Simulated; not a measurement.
Worked example: self-consistent single point of the (111) slab of AuZn (cut from a parent of space group no. 221; 10 atoms in the cell).

Level of theory: LDA (PW92), harder PAW files (source: dft) made with PBE (plane waves).

```
CELL_PARAMETERS angstrom
      4.38795     0.00000     0.00000
      2.19398     3.80008     0.00000
      0.00000     0.00000    20.18400
ATOMIC_POSITIONS crystal
  Zn 0.20835 0.52082 0.29727
  Zn 0.87502 0.18749 0.38737
  Zn 0.54168 0.85416 0.47747
  Zn 0.20835 0.52082 0.56758
  Zn 0.87502 0.18749 0.65768
  Au 0.54168 0.85416 0.34232
  Au 0.20835 0.52082 0.43242
  Au 0.87502 0.18749 0.52253
  Au 0.54168 0.85416 0.61263
  Au 0.20835 0.52082 0.70273
```

Reference input (self-consistent single point, DFT, LDA (PW92), plane waves, PAW files made with PBE): basis.ecutwfc = 420 eV; kpoints.mp_grid.grid = 6 6 1; hamiltonian.xc = lda; hamiltonian.pseudopotentials = {kind: paw} (the program's default PAW files); scf.occupations.method = cold; scf.occupations.width = 0.136 eV; efield.axis = 3; efield.dipole_correction = true. This run's input differs from it in these lines:

Input:
```diff
@@ -17,4 +17,2 @@
     - { symbol: Au, position_ang: [2.056907, 1.979175, 14.184003] }
-basis:
-  ecutwfc: 420.0 eV
 kpoints:
@@ -25,4 +23,4 @@
   pseudopotentials:
-    paw: { folder: ./paw }
     kind: paw
+    source: dft
 efield:
```

Output (repeated stretches shortened):

```
SCF iter   1: F=—  HF=-101526.280443 eV  |F-HF|=—  |Δ(HF+E_count)|=         —  Δρ=5.21e-2  dr2=9.54e0  ethr=3.10e-3  p=-0.000 e·Å  D=-5.06e-8 V/Å  ΔV_dip=0.00 eV  dr2_dipole=4.64e-3  V_vac-E_F(+/−)=4.55/4.54 eV  ⟨swp⟩=7.3  Hψ=3382  notcnv=0  defer=24
all-band conjugate gradients solve this SCF's bands
efield: sawtooth ramp at fractional position 0.9500 (placed from the atoms, in the widest stretch of the axis that holds none …
   [... lines left out ...]
WARN: efield: at this solve's end the planar-averaged density reaches 1.97e-5 e/Å³ inside the ramp window [0.9005, 0.0995] (bound 1e-5 e/Å³) …
SCF 1 converged in 11 iterations: F = -101523.434143 eV  dr2 = 2.83e-8
Stability not checked (fill_not_monotonic)
Free energy (F): -101523.434143 eV
Internal energy: -101523.447786 eV  (E = F + TS)
E sigma→0 (E₀):  -101523.438691 eV
Entropy (-TS):   0.013643 eV (1.364 meV/atom)
Fermi energy:    5.599782 eV
Dipole field:    D = -0.014755 V/Å  (p = -0.027443 e·Å, saw-weighted, corrected)
Work function:   Φ+ = 5.0926 eV   Φ− = 4.7947 eV
Levels:          The Fermi level and band energies are counted from a zero that moves with the ramp; work functions are not
   [... lines left out ...]
  atom   4  Zn     0.00000000     0.00000000     0.11960709
  atom   5  Zn     0.00000000    -0.00000000     0.53142934
  atom   6  Au    -0.00000000     0.00000000    -0.23574031
  atom   7  Au     0.00000000     0.00000000     0.13371537
  atom   8  Au    -0.00000000     0.00000000     0.11401513
  atom   9  Au     0.00000000     0.00000000     0.43472541
  atom  10  Au    -0.00000000     0.00000000    -1.49855578
```

The run converged in 11 iterations. Against the reference run the largest force moves little (1.503 to 1.499 eV/Å). The full log also holds: “WARN basis.ecutwfc = 660 eV, the default”.

The starting cell has typed, rounded lattice constants, without a prior relaxation at this level. The slab is cut from that crystal, and its faces are unrelaxed. Its lattice was rescaled in the plane by a random factor within 2.5 % of one. Forces in this geometry exceed 1 eV/Å.

Cost on one core of a shared machine: roughly 60 s.
